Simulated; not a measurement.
YN (Fm-3m): ε∞ = 9.570, static ε₀ = 77.02, effective LO energy 68.4 meV, hole mass 0.507 mₑ (band masses from r2SCAN, rigid bands in cell and atoms relaxed with PBEsol; dielectric constants and zone-centre modes from r2SCAN on its own relaxed cell).

Task: Work out the Fröhlich coupling α = (1/ε∞ − 1/ε₀) √(m Ry/ħω_LO) and what it means for transport at 300 K.

Result: 1/ε∞ − 1/ε₀ = 0.0915 and √(m × 13.606 eV/ħω) = 10.0, so α = 0.919; in weak coupling the polaron mass is about m(1 + α/6). By the iterated Boltzmann equation for weak coupling, the polar-phonon-limited mobility is 240 cm²/(V·s) at 300 K (1060 at 200 K, 108 at 400 K).

Model: isotropic Fröhlich coupling of one parabolic band to one effective longitudinal optical (LO) phonon, from the dielectric constants and phonon modes at the zone centre, chosen so that α equals the sum over the polar modes. Acoustic, nonpolar, intervalley and impurity scattering are left out, and they lower the mobility further; with several valleys or bands the averaged mass is a rough stand-in. Semilocal functionals tend to overestimate ε∞, which makes α low and the mobility high.
